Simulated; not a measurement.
Model: Si(100) 2x1 dimer surface, one row of 4 dimers, 5 layers, bottom layer H-capped and fixed, every top atom capped by H; cell 7.7 x 15.3 Å; one H replaced by SH; about 5 Å thick over the host's atoms, 24 atoms held; the lower dihydride is canted and the layers over it are shifted sideways by a few tenths of an Å, alike in all states. The numbers are results of PBE-D3(BJ) (plane waves to 420 eV, PAW), not measurements. k mesh 2 x 1 x 1. The slab states were run without spin polarisation. No spin-orbit coupling. No Hubbard U. Slab thickness, cell and mesh are as stated and are not converged limits. All energies are electronic energies at 0 K, without vibrations. Each state was relaxed from one prepared geometry.

One WF6 a cell is brought to Si(100)-2x1:H with one SH. Relaxed result near the molecule:

```csv
atom,x (Å),y (Å),z (Å)
H(60),1.154,8.276,9.030
H(61),1.088,12.167,8.986
H(62),4.630,12.115,8.999
H(64),4.961,9.443,9.844
W(a0),2.714,11.255,12.069
F(a1),2.526,10.367,10.444
F(a2),2.928,12.135,13.689
F(a3),2.840,12.879,11.173
F(a4),2.589,9.639,12.969
F(a5),4.557,11.043,11.925
F(a6),0.872,11.461,12.166
```

**Question.** What is the adsorption energy against the free WF6 and the slab before, and how much of it is dispersion?

**Answer.** -0.26 eV (negative: bound); the D3 term gives -0.28 eV of it. Its closest contacts to the rest of the cell: F(a5)...H(64) 2.66 Å, F(a1)...H(64) 2.67 Å, F(a1)...H(61) 2.73 Å.
